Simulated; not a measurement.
## (Al,Mg,Hf)N: Al₆HfMgN₈

A 16-atom cell of (Al,Mg,Hf)N started in the wurtzite structure, site fractions Al 0.750, Mg 0.125, Hf 0.125, short-range order -0.18 in the first shell of the mixed sites (0 is random, a negative value favours unlike neighbours), space group Cm at the end.

Levels used, each named beside its values: PBE (plane waves to 420 eV, PAW); PBE with spin-orbit coupling (plane waves to 420 eV, PAW); HSE06 (plane waves to 420 eV, PAW). Geometries and values that name no level are of the first. Values not marked SOC have no spin–orbit coupling; PBE gaps are too small against experiment. Its k-point mesh 5×5×4, Fermi–Dirac width 0.01 eV. HSE06 ran on meshes of its own (3×3×3); its edges and gaps are taken over the mesh and over extra points off it, mostly where PBE has its edges.

The volume per atom comes out as 11.47 Å³ and the Al–N bonds is 1.926 Å on average, from 1.868 to 1.998 (24). The Hf–N bonds is 2.043 Å on average, from 2.000 to 2.065 (4) and the Mg–N bonds is 2.051 Å on average, from 2.027 to 2.089 (4). Every cation keeps four N neighbours, as in wurtzite. The PBE gap over the mesh and listed points off it comes out as 3.15 eV. The HSE06 gap (3×3×3 mesh) comes out as 4.44 eV and the PBE+SOC gap over the mesh and listed points off it comes out as 3.15 eV.

```xyz
16
Lattice="-3.2364 0.0129 -5.0704 3.2364 0.0129 -5.0704 3.2364 -5.5897 0.0138" Properties=species:S:1:pos:R:3 pbc="T T T"
Hf     0.0000    -1.8435    -7.6591
Al     0.0000    -1.8479    -2.5075
Al     1.5912    -4.6383    -7.5657
Al     1.6451    -4.6512    -2.4954
Al    -1.6362    -0.8733    -5.1041
Al     1.6361    -0.8733    -5.1041
Al     0.0000    -3.7774    -5.0537
Mg     3.2364    -3.7429    -5.1460
N      0.0000    -1.8535    -5.5939
N      3.2364    -1.7457    -5.6562
N      1.5302    -4.6945    -5.6867
N      4.9425    -4.6945    -5.6867
N      1.5262    -0.8795    -3.1705
N      1.7101    -0.8666    -8.2409
N      3.2364    -3.8005    -3.0580
N      3.2364    -3.7156    -8.1544
```
